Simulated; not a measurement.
Output of an unnamed-code run (abridged):

```
WARN dft: RAYON_NUM_THREADS=1 ignored (pool sized by the plan → 1); use --threads N
Pseudopotentials: kind: paw
Pseudopotential: Sr, paw, valence charge 10
Pseudopotential: Cl, paw, valence charge 7
Crystal: 3 atoms, lattice volume = 86.299 Å³
Basis set: ecut = 420.4159175005146 eV, 1687 PW (Γ), exchange–correlation on 72×72×72 points (8 copies of the dense FFT grid, shifted against one another)
Bands: 16, of which v1, the nominal top of the filled ones, is band 12 counted from 1 (11 counted from 0)
Symmetry: 8 space group operations
Space group: I4mm (ITA 107), of the structure as read, at distance tolerance 4.4e-5 Å
k-points: 30 of 216 (time reversal used)
Initial density: superposition of atomic densities (neutral atoms: chi_scale 0, normalization atom), corrected by the library's trained network
Initial wavefunctions: pseudopotential atomic-orbital guess
Eigensolver: davidson
Functional: x = pbe(κ = 0.804, μ = 0.2195149727645171), c = pbe(β = 0.06672455060314922)
SCF iter   1: F=—  HF=-5710.726500 eV  |F-HF|=—  |Δ(HF+E_count)|=         —  Δρ=3.53e-4  dr2=6.57e-5  ethr=1.77e-3  ⟨swp⟩=9.8  Hψ=3515  notcnv=0
all-band conjugate gradients solve this SCF's bands
preconditioner: auto → none
SCF iter   2: F=—  HF=-5710.727729 eV  |F-HF|=—  |Δ(HF+E_count)|=   1.23e-3  Δρ=1.85e-4  dr2=1.40e-5  ethr=2.74e-7  ⟨swp⟩=3.6  Hψ=1691  notcnv=0
SCF iter   3: F=—  HF=-5710.727760 eV  |F-HF|=—  |Δ(HF+E_count)|=   3.06e-5  Δρ=9.80e-5  dr2=2.90e-6  ethr=5.85e-8  ⟨swp⟩=2.0  Hψ=724  notcnv=0
SCF iter   4: F=—  HF=-5710.727790 eV  |F-HF|=—  |Δ(HF+E_count)|=   3.00e-5  Δρ=1.52e-5  dr2=1.91e-7  ethr=1.21e-8  ⟨swp⟩=2.0  Hψ=926  notcnv=0
iter 5 did not close the SCF: its close was put off for the readings that it lacked (scf_convergence_deferred on its scf_iter line)
SCF iter   5: F=-5710.727790 eV  HF=-5710.727790 eV  |F-HF|=3.53e-9  |Δ(HF+E_count)|=  2.12e-10  Δρ=7.87e-6  dr2=4.33e-8  ethr=7.95e-10  ⟨swp⟩=3.0  Hψ=859  notcnv=0
SCF iter   6: F=-5710.727790 eV  HF=-5710.727790 eV  |F-HF|=1.69e-10  |Δ(HF+E_count)|=   1.55e-8  Δρ=3.08e-6  dr2=6.66e-9  ethr=1.81e-10  ⟨swp⟩=2.4  Hψ=1681  notcnv=0
SCF 1 converged in 6 iterations: F = -5710.727790 eV  dr2 = 6.66e-9
SCF converged after 6 iterations
Free energy (F): -5710.727790 eV
Harris-Foulkes:  -5710.727790 eV  (|F-HF|=1.69e-10)
Internal energy: -5710.727790 eV  (E = F + TS)
E sigma→0 (E₀):  -5710.727790 eV
Fermi energy:    5.590134 eV
--- Per-component energies (eV) ---
  E_band       = -150.569133
  E_kinetic    = 568.096631
  E_local      = -1192.215246  (includes V_loc(G=0)·N_el)
  E_nonlocal   = 258.762838
  E_hartree    = 328.535584
  E_xc         = -388.879890
  E_vxc        = -407.752427  (∫ρ·V_xc dr)
  E_paw        = -4013.346098  (= ΣΔE_a)
  E_vpaw       = -34.534121  (= ΣTr[D̂ρ^β])
  E_aug_tail   = 0.000180  (compensation charges beyond the density's cutoff)
  E_ewald      = -1271.681790
  E_smearing   = -0.000000  (= −TS)
  E_closure    = 0.000000  (closes the sum)
  Σ components = -5710.727790   (vs F -5710.727790, Δ=0.00e0)
--- Forces (eV/Å), atoms counted from 1 ---
  atom   1  Sr    -0.00000000     0.00000000    -0.12159522
  atom   2  Cl    -0.00000000    -0.00000000     0.06080628
  atom   3  Cl    -0.00000000     0.00000000     0.06080628
  max |Σ_I F_I| component: 1.73e-5 eV/Å
--- Stress (GPa, compression-positive) ---
        0.419699       0.000000       0.000000
        0.000000       0.419699       0.000000
        0.000000       0.000000       0.406472
  P = ⅓ Tr σ = 0.4153 GPa (4.153 kbar)
  The stress holds the Pulay correction. Without it, at fixed plane waves, as pw.x and ABINIT print it: P = 0.4134 GPa
--- Band table (eV; the first three rows and the last of 30) ---
  k-point 0: bands = ["-29.9310", "-11.9210", "-11.9199", "-11.9199", "-10.3038", "-9.4904", "0.8830", "0.8830", "0.8831", "2.6144", "2.6161", "2.6161", "8.2237", "9.0509", "9.0612", "11.8436"]
  k-point 1: bands = ["-29.9302", "-12.0008", "-11.9235", "-11.9231", "-10.1635", "-9.5442", "0.9782", "0.9812", "1.0629", "2.3130", "2.4717", "2.4722", "8.8083", "9.2510", "9.2590", "10.9077"]
  k-point 2: bands = ["-29.9288", "-12.1298", "-11.9303", "-11.9295", "-9.9563", "-9.6010", "1.2278", "1.2302", "1.3979", "1.8088", "2.1510", "2.1512", "9.5646", "9.5649", "9.7368", "10.8686"]
  k-point 29: bands = ["-29.9271", "-12.2405", "-11.9504", "-11.9504", "-9.7788", "-9.5906", "0.2613", "1.1109", "1.1109", "2.5602", "2.5602", "2.9435", "8.4619", "9.9571", "10.5266", "10.9123"]
```

The structure:

```xyz
3
Lattice="0.0000 3.5074 3.5074 3.5074 0.0000 3.5074 3.5074 3.5074 0.0000" Properties=species:S:1:pos:R:3 pbc="T T T"
Sr     0.0000     0.0000     0.0500
Cl     1.7537     1.7537     1.7537
Cl     5.2612     5.2612     5.2612
```

What input produced this log?

Other spellings and defaults could give the same log, and not every line can be read from it. The input that was run (DFT, PBE, plane waves, default PAW files):

Unnamed-code input:
```yaml
# SrCl2
crystal:
  lattice:
    - [0.00000000, 3.50745000, 3.50745000]
    - [3.50745000, 0.00000000, 3.50745000]
    - [3.50745000, 3.50745000, 0.00000000]
  atoms:
    - { symbol: Sr, position: [0.00712800, 0.00712800, -0.00712800] }
    - { symbol: Cl, position: [0.25000000, 0.25000000, 0.25000000] }
    - { symbol: Cl, position: [0.75000000, 0.75000000, 0.75000000] }
basis:
  ecutwfc: 30.9 Ry
kpoints:
  mp_grid: { grid: [6, 6, 6] }
hamiltonian:
  xc: pbe
  pseudopotentials: { kind: paw }
scf:
  occupations: { method: fermi_dirac, width: 0.0007 Ry }
output:
  forces: true
  eigenvalues: true
  stress: true
```

The starting cell has typed, rounded lattice constants, without a prior relaxation at this level. Its lattice was rescaled by up to half a per cent. One atom was moved a little off its site on purpose. The unnamed code's pressure includes its estimate of the finite-basis (Pulay) stress.

The unnamed code is a first-principles code.
